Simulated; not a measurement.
Consider MnPt (space group P4/mmm, No. 123; a = 2.859 Å, c = 3.511 Å; ferromagnetic; relaxed with 0.1 eV smearing).

Level of theory: PBEsol (PAW, no SOC).

For the base:

```
Property              Result
-------------------  -------
Largest site moment  3.67 μB
Band gap                zero
```

Perturbation: an isotropic linear strain of +0.78 %, atoms relaxed at fixed cell.

Task: Estimate the effect on the largest site moment, energy relative to the base and band gap.

Result: The largest site moment rises by 0.07 μB (3.67 μB → 3.74 μB); the energy goes up by 4.2 meV/atom; the band gap stays zero.

The magnetic state is the one reached from the starting moments; the real material's order can differ, and small cells can't hold many antiferromagnetic ones. No phonon test of stability was made.
